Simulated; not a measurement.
Effect of Hf interstitial (started 1.99 Å from the nearest host atom), start on a fourfold axis, on HfO2

The reference is a 12-atom supercell of HfO2 in the fluorite structure (space group Fm-3m, No. 225; a = 5.098 Å) at its relaxed geometry.

The change: one Hf atom is added in an open site, starting 1.99 Å from the nearest host atom, atoms relaxed at fixed cell.

All numbers come from an electronic-structure code, PBE, PAW, cutoff 420 eV, scalar-relativistic without spin-orbit coupling. k-mesh 5×5×5 (Γ-centred); smearing 0.01 eV (Fermi–Dirac).

| quantity | base | changed | shift |
|---|---|---|---|
| pressure | 0.0 GPa | 32.6 GPa | +32.6 GPa |
| largest displacement of a host atom from its site in the perfect cell | – | 0.01 Å | – |
| final site of the added atom | – | 8 O at 2.22 Å (cubic) | – |

Other magnetic orders, which the real material may have, were not ruled out. The cell is small, so the values are those of an ordered compound at a high defect concentration; dilute-limit values will differ. A case with no gap was solved on a k-mesh chosen for an insulator, which is coarse for it. The added atom started off-centre on a fourfold axis and moved to the centre of the O cube. No start off that axis was tried, so it may sit on a saddle. Seeded moments were not kept for Hf interstitial (started 1.99 Å from the nearest host atom). The defect cell is spin-polarised and ends with 0.0 μB. This is not the structure that HfO2 has at room temperature and ambient pressure.
